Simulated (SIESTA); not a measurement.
Short convergence ladders for a (111) slab of Ag2S (cut from a parent of space group no. 225; 6 atoms in the cell)

```yaml
crystal:
  lattice:
    - [4.39590, 0.00000, 0.00000]
    - [2.19795, 3.80696, 0.00000]
    - [0.00000, 0.00000, 19.38390]
  atoms:
    - { symbol: Ag, position: [0.33333, 0.33333, 0.45371] }
    - { symbol: Ag, position: [0.66667, 0.66667, 0.36112] }
    - { symbol: Ag, position: [0.66667, 0.66667, 0.63888] }
    - { symbol: Ag, position: [0.00000, 0.00000, 0.54629] }
    - { symbol: S, position: [0.00000, 0.00000, 0.40742] }
    - { symbol: S, position: [0.33333, 0.33333, 0.59258] }
```

Base method: GGA PBEsol, numerical atomic orbitals DZP, PseudoDojo PBEsol standard norm-conserving potentials (rewritten from UPF to PSML) (SIESTA).

Base settings: XC.functional = GGA; XC.authors = PBEsol; potentials = PseudoDojo PBEsol standard; PAO.BasisSize = DZP; PAO.EnergyShift = 0.005 Ry; MeshCutoff = 350 Ry; kgrid.MonkhorstPack = 4 4 1; OccupationFunction = FD; ElectronicTemperature = 0.1 eV; MaxSCFIterations = 150.

**The vacuum**

The mesh stays at the base's, so the ladder's end is converged at best in this setting alone.

Only quantities that move along the ladder and can be compared are tabulated; forces are left out, as grid noise moves with the cell.

| vacuum between outermost atoms (Å) | free energy less the last step's (meV/atom) |
|---|---|
| 3.0 | -86.74 |
| 4.0 | -21.15 |
| 5.0 | -3.67 |
| 6.0 | -0.09 |
| 7.0 | 0.09 |
| 8.0 | 0.09 |
| 10.0 | 0.07 |
| 12.0 | 0.02 |
| 14.0 | 0.12 |
| 17.0 | 0.01 |
| 20.0 | 0.00 |
| 25.0 | 0.08 |
| 30.0 | 0.00 |

Smallest vacuum between outermost atoms (Å) that holds the free energy within 2 meV/atom of the last step, with all finer ones: 6.0; the step before is off by 3.7 meV/atom.

**The k-point mesh**

Only quantities that move along the ladder and can be compared are tabulated.

```tsv
kgrid.MonkhorstPack	free energy less the last step's (meV/atom)	largest difference of a force vector from the last step's (eV/Å)
2 2 1	161.33	0.404
3 3 1	40.92	0.083
4 4 1	11.03	0.027
5 5 1	3.32	0.011
6 6 1	1.07	0.005
7 7 1	0.35	0.002
9 9 1	0.04	0.001
10 10 1	0.02	0.000
12 12 1	0.01	0.000
14 14 1	0.00	0.000
16 16 1	0.00	0.000
19 19 1	0.00	0.000
22 22 1	0.00	0.000
```

Coarsest kgrid.MonkhorstPack that holds the free energy within 0.5 meV/atom of the last step, with all finer ones: 7 7 1; the step before is off by 1.1 meV/atom.

Coarsest kgrid.MonkhorstPack that holds the forces within 0.01 eV/Å of the last step, with all finer ones: 6 6 1; the step before is off by 0.011 eV/Å.

**The cutoff of the real-space grid**

The mesh stays at the base's, so the ladder's end is converged at best in this setting alone.

Only quantities that move along the ladder and can be compared are tabulated.

| MeshCutoff | free energy less the last step's (meV/atom) | largest difference of a force vector from the last step's (eV/Å) |
|---|---|---|
| 175 Ry (188 Ry used) | -7.19 | 0.013 |
| 210 Ry (238 Ry used) | -3.83 | 0.003 |
| 245 Ry (247 Ry used) | -3.62 | 0.003 |
| 298 Ry (305 Ry used) | -2.07 | 0.001 |
| 420 Ry (424 Ry used) | -0.79 | 0.002 |
| 525 Ry (536 Ry used) | -0.32 | 0.001 |
| 700 Ry (753 Ry used) | 0.00 | 0.000 |

Coarsest MeshCutoff that holds the forces within 0.005 eV/Å of the last step, with all finer ones: 210 Ry (238 Ry used); the step before is off by 0.013 eV/Å.

Coarsest MeshCutoff that holds the free energy within 5 meV/atom of the last step, with all finer ones: 210 Ry (238 Ry used); the step before is off by 7.2 meV/atom.

Two neighbours can agree and both be off: 210 Ry and 245 Ry differ by 0.21 meV/atom in the free energy, yet lie about 3.6 meV/atom from the last step.

On the base run: the starting cell comes from a database of computed structures (which also holds hypothetical and non-ambient phases and stackings), without a prior relaxation at this level. The slab is cut from that crystal, and its faces are unrelaxed. Its lattice was rescaled by up to half a per cent. Spin polarisation is off, though cut faces can carry moments; the slab shows no gap. Values carry the incompleteness of an atom-centred basis. In the base run, forces exceed 1 eV/Å. Without a gap this mesh is coarse (it stands for a supercell whose shortest in-plane vector is 18 Å).
